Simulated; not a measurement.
Consider Si (space group P4_32_12, No. 96; a = 5.636 Å, c = 6.720 Å; a hypothetical phase, not in the database extracts checked).

All numbers come from DFT with PBEsol, PAW potentials and a 420 eV plane-wave cutoff, scalar-relativistic without spin-orbit coupling.

One change was made to it. Results:

The c/a ratio shrinks by 0.006 to 1.186; the shortest interatomic distance shrinks by 0.0093 Å, from 2.360 Å to 2.350 Å.

### Question
Name the change that was made.
(A) pressure 10 GPa
(B) pressure 1.5 GPa
(C) pressure 7.5 GPa

### Answer
B, pressure 1.5 GPa. For comparison, the c/a ratio in the other runs: pressure 7.5 GPa gives 1.167; pressure 10 GPa gives 1.161.

Load acts through the strain it causes; cell and atoms are relaxed under it. Stability against distortions was not tested. Competing high-pressure phases were not computed.
